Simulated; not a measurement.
**Response to strain in CsSnI3**

The reference is CsSnI$_{3}$ in the cubic perovskite structure (space group Pm-3m, No. 221; a = 6.031 Å). Axes: x, y, z lie along the cube axes.

Strains are applied to the cell and any free atomic positions relax.

Level of theory: LDA (plane waves to 420 eV, PAW, no spin-orbit coupling).

Notes on the quantities. energy relative to the base: free energy F.

```
change                          energy relative to the base  volume per atom
------------------------------  ---------------------------  ---------------
base                                             0 meV/atom         43.86 Å³
uniaxial strain ε_zz = −3.00 %                +7.3 meV/atom         42.55 Å³
uniaxial strain ε_zz = −2.40 %                +4.6 meV/atom         42.81 Å³
uniaxial strain ε_zz = −1.80 %                +2.5 meV/atom         43.07 Å³
uniaxial strain ε_zz = −1.20 %                +1.1 meV/atom         43.34 Å³
uniaxial strain ε_zz = −0.60 %                +0.3 meV/atom         43.60 Å³
```

Stability against distortions was not tested. All final runs are without spin polarisation. Many cubic perovskites are stable only at high temperature; tilts and polar distortions were not tested.

The program is a code for electronic structure.
